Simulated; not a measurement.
The reference is GaN in the rock salt structure (space group Fm-3m, No. 225; a = 4.219 Å).

Calculations: PBEsol (PAW, without spin-orbit coupling).

Before the change:

- Smallest direct gap = 2.80 eV
- Volume per atom = 9.39 Å³

Perturbation: a hydrostatic pressure of 7.5 GPa.

Question: Estimate the effect on the smallest direct gap.

Answer: The smallest direct gap grows by 0.39 eV (2.80 eV → 3.19 eV).

Question: What is the mean deformation potential ΔEg/Δln V of the fundamental gap, which is indirect (valence-band maximum between K and Γ, conduction-band minimum at X)?

Answer: The mean deformation potential ΔEg/Δln V of the indirect fundamental gap is -6.4 eV (the gap grows from 0.54 eV to 0.73 eV).

Question: What does the calculation give for the volume per atom after the change?

Answer: The volume per atom falls by 0.28 Å³ (9.39 Å³ → 9.11 Å³).

Load acts through the strain it causes; cell and atoms are relaxed under it. Stability against distortions was not tested. Competing high-pressure phases were not computed. This is not the structure that GaN has at room temperature and ambient pressure.
